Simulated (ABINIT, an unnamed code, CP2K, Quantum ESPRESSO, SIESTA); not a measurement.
# ZrN (Fm-3m, 2 atoms in the cell) computed with different codes at matched settings

Self-consistent single point.

```yaml
crystal:
  lattice:
    - [0.00000, 2.33992, 2.33992]
    - [2.33992, 0.00000, 2.33992]
    - [2.33992, 2.33992, 0.00000]
  atoms:
    - { symbol: Zr, position: [0.50000, 0.50000, 0.50000] }
    - { symbol: N, position: [0.00000, 0.00000, 0.00000] }
```

All programs got the same cell, k-point mesh and kind of occupations (in the unnamed code's words: kpoints.mp_grid.grid = 8 8 8; scf.occupations.method = fermi_dirac; scf.occupations.width = 0.05 eV); potentials, basis and cutoffs are each program's usual ones.

| code | model | pressure (GPa) | k-points | cutoff |
|---|---|---|---|---|
| Quantum ESPRESSO | PBE, PseudoDojo standard norm-conserving (PBE) pseudopotentials | -11.81 | 29 | 85 Ry |
| SIESTA | GGA PBE, numerical atomic orbitals DZP, PseudoDojo PBE standard norm-conserving potentials (rewritten from UPF to PSML) | -9.17 | 296 | grid 350 Ry |
| unnamed code | PBE, default PAW files | -12.34 | 29 | default |
| ABINIT | PBE, norm-conserving pseudopotentials (PseudoDojo nc-sr-05 PBE standard) | -11.82 | 29 | 42 Ha |
| CP2K | PBE, GPW, DZVP-MOLOPT-SR-GTH basis, GTH-PBE potentials (GTH_POTENTIALS) | -12.47 | 260 | grid 500 Ry |

The spread over the programs that give each value: pressure within 3.30 GPa.

The starting cell comes from a database of computed structures (which also holds hypothetical and non-ambient phases and stackings), without a prior relaxation at this level. Its lattice was rescaled by a random factor within 2.5 % of one. On the unnamed code's run: In the base run, with a pressure of about -12 GPa the cell is away from its equilibrium volume at this level.

**Question.** Why do the programs differ, and what cannot be compared?

**Answer.** Differences of this kind can come from the potentials, where these differ, and from what each basis and cutoff leave unconverged. The zero of total energies and Fermi levels follows the potentials and each program's conventions, so they are not compared here. SIESTA and CP2K use small atom-centred bases, whose incompleteness enters pressures, forces and empty levels differently from a plane-wave cutoff. The unnamed code's pressure is given at a fixed set of plane waves, as the other plane-wave codes print theirs; with its correction for the finite basis it is -11.99 GPa (the shift of 0.35 GPa shows how far the cutoff is from converged). The programs reduce the same mesh by symmetry to different extents, which changes the work and not the result. In the pressure, SIESTA (by 2.64) lies more than 1 GPa from the median of the plane-wave programs.

Left out of this page: GPAW, Elk and FLEUR (not drawn, or without a comparable value).

The unnamed code is a first-principles code.

Keys are those of the unnamed code.
